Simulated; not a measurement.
Zinc-blende AlN under load (space group R3m), r2SCAN with spin-orbit coupling, rigid bands. Condition of this run: biaxial stress in (111) of -18 GPa (compression positive) (the target of the relaxation). Band gap 3.55 eV, N_c = 1.84e19 cm⁻³ and N_v = 5.13e19 cm⁻³ at 300 K, conductivity masses of 0.387 mₑ (electrons) and 0.931 mₑ (holes), both averaged over directions. The electrons are nearly isotropic, but the holes are much lighter along [111] than in the (111) plane. Take k_BT = 0.02585 eV.

**Question.** A film of it is 2 nm thick. Estimate the confinement energies in an infinite well from the averaged masses.

**Answer.** ħ²π²/(2m t²) = 0.376 eV·nm²/(m/mₑ × t²) gives 243 meV for electrons and 101 meV for holes, so the gap would widen to about 3.89 eV. In a (111) film the holes' lighter mass along the normal puts their level well above this estimate. Finite barriers and nonparabolic bands lower the energies, and with several valleys or bands the heaviest mass along the normal sets the lowest level, not this average.

**Question.** What thermal injection velocity √(2k_BT/πm) limits a ballistic channel, taking the averaged masses?

**Answer.** 8.65e6 cm/s for electrons and 5.58e6 cm/s for holes, a ratio of √(m_h/m_e) = 1.55, for dilute carriers.

**Question.** Find the intrinsic carrier density and the intrinsic Fermi level.

**Answer.** n_i = √(N_c N_v) exp(−E_g/2k_BT) = 3.07e19 × exp(−68.66) = 4.7e-11 cm⁻³. The level lies (k_BT/2) ln(N_v/N_c) = 13 meV from mid-gap (positive towards the conduction band). Each 0.1 eV added to the gap lowers n_i by a factor of 6.9.

Rigid bands with the computed gap; masses take one relaxation time for all states. Geometry: cell and atoms relaxed with PBEsol.
